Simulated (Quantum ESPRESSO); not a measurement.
Quantum ESPRESSO run on K2S (Fm-3m, 3 atoms in the cell): self-consistent single point.

Method: PBEsol, PSlibrary PAW (PBE) pseudopotentials (plane waves; Quantum ESPRESSO 7.5).

```
CELL_PARAMETERS angstrom
      0.00000     3.79850     3.79850
      3.79850     0.00000     3.79850
      3.79850     3.79850     0.00000
ATOMIC_POSITIONS crystal
  K  0.75000 0.75000 0.75000
  K  0.25000 0.25000 0.25000
  S  0.00000 0.00000 0.00000
```

Reference input (self-consistent single point, DFT, PBE, plane waves, PSlibrary PAW (PBE) pseudopotentials): ecutwfc = 50 Ry; ecutrho = 350 Ry; occupations = smearing; smearing = fd; degauss = 0.000734986 Ry; potentials = {K: K.pbe-spn-kjpaw_psl.1.0.0.UPF, S: S.pbe-n-kjpaw_psl.1.0.0.UPF}; K_POINTS = automatic 5 5 5 0 0 0; conv_thr = 1e-09 Ry; mixing_beta = 0.3. This run's input differs from it in these lines:

```diff
@@ -18,2 +18,3 @@
     degauss = 0.000734986
+    input_dft = 'pbesol'
 /
```

Output (repeated stretches shortened):

```
     Self-consistent Calculation

     iteration #  1     ecut=    50.00 Ry     beta= 0.30

---- Real-time Memory Report at c_bands before calling an iterative solver
           315 MiB given to the printing process from OS
            67 MiB allocation reported by mallinfo(arena+hblkhd)
------------------

     total energy              =    -288.03970362 Ry
     estimated scf accuracy    <       0.33560784 Ry

     iteration #  2     ecut=    50.00 Ry     beta= 0.30

---- Real-time Memory Report at c_bands before calling an iterative solver
           347 MiB given to the printing process from OS
   [... lines left out ...]

---- Real-time Memory Report at c_bands before calling an iterative solver
           353 MiB given to the printing process from OS
           115 MiB allocation reported by mallinfo(arena+hblkhd)
------------------

     total energy              =    -288.08669997 Ry
     estimated scf accuracy    <          1.5E-09 Ry

     iteration # 15     ecut=    50.00 Ry     beta= 0.30

---- Real-time Memory Report at c_bands before calling an iterative solver
           353 MiB given to the printing process from OS
           115 MiB allocation reported by mallinfo(arena+hblkhd)
------------------
     End of self-consistent calculation

     the Fermi energy is     2.5376 ev

!    total energy              =    -288.08669997 Ry
     estimated scf accuracy    <          1.5E-11 Ry
     smearing contrib. (-TS)   =       0.00000000 Ry
     internal energy E=F+TS    =    -288.08669997 Ry

      -> PAW hartree energy AE =      85.22754636 Ry
      -> PAW hartree energy PS =     -84.74973971 Ry
      -> PAW xc energy AE      =    -178.20368370 Ry
      -> PAW xc energy PS      =      24.88524666 Ry
      -> total E_H with PAW    =      35.59501324 Ry
      -> total E_XC with PAW   =    -180.61712316 Ry

     convergence has been achieved in  15 iterations

     Forces acting on atoms (cartesian axes, Ry/au):

     atom    1 type  1   force =    -0.00000000    0.00000000    0.00000000
   [... zero for the other atoms too ...]

     Total force =     0.000000     Total SCF correction =     0.000000

          total   stress  (Ry/bohr**3)                   (kbar)     P=      -17.79
  -0.00012092  -0.00000000  -0.00000000          -17.79       -0.00       -0.00
  -0.00000000  -0.00012092  -0.00000000           -0.00      -17.79       -0.00
  -0.00000000  -0.00000000  -0.00012092           -0.00       -0.00      -17.79

   JOB DONE.
```

The run converged in 15 iterations. Against the reference run the pressure goes from -0.98 to -1.78 GPa and the gap on the mesh goes from 2.194 to 2.108 eV.

The starting cell comes from a database of computed structures (which also holds hypothetical and non-ambient phases and stackings), without a prior relaxation at this level. Its lattice was rescaled by a random factor within 2.5 % of one.

Cost on one core of a shared machine: roughly 40 s.
